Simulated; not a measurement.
The parent structure is CsPbCl3 in the cubic perovskite structure (space group Pm-3m, No. 221; a = 5.7356 Å). Axes: x, y, z lie along the cube axes.

The values are results of plane-wave PAW DFT at the PBE level (unnamed code 420 eV), no spin-orbit coupling, not measurements.

The change: an isotropic linear strain of −2.40 %; the atoms relax in the strained cell.

Problem. Predict the stress tensor and what it implies for the stiffness.

Solution. Stress of the strained cell less that of the base (GPa, compression positive):
```
   1.89    0.00    0.00
   0.00    1.89    0.00
   0.00    0.00    1.89
```

Then B = −ΔP/(ΔV/V₀) with ΔV/V₀ = -0.0703 gives secant stiffness values (nonlinear terms included at this strain): B ≈ 27 GPa.

As a check, the harmonic strain energy −½ V₀ Δσ:ε is 16 meV/atom; the computed energy rise is 15 meV/atom.

Stability against distortions was not tested. Many cubic perovskites are stable only at high temperature; tilts and polar distortions were not tested. This is not the structure that CsPbCl3 has at room temperature and ambient pressure.
